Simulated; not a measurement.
CoSi under a change: uniaxial strain ε_zz = −4.59 %

Take CoSi (space group P2_13, No. 198; a = 4.3827 Å; non-magnetic) as the base. Axes: x, y, z lie along the cube axes.

Perturbation: the cell is compressed by 4.59 % along z with no lateral relaxation, atoms relaxed at fixed cell.

Calculations: r2SCAN, without spin-orbit coupling, earlier PAW set. k-mesh 11×11×11 (Γ-centred); smearing 0.05 eV (Fermi–Dirac).

The volume per atom falls by 0.48 Å³ to 10.04 Å³ and the space group becomes P2_12_12_1 (No. 19) (base: P2_13 (No. 198)). The energy grows by 34 meV/atom and the band gap is still zero. The stress (xx, yy, zz, yz, xz, xy; compression positive) comes out as (8.3, 8.5, 23.9, 0.0, 0.0, 0.0) GPa (rough).

Without a gap, meshes like the base's 11×11×11 leave anisotropic stresses uncertain by several tenths of a GPa, and small strain energies with them. No phonon test of stability was made. Starting moments died away, wholly or in part, for the base; another magnetic solution may exist. The final runs are not spin-polarised. CoSi is a known semimetal, so the base's zero gap is a property of the material.
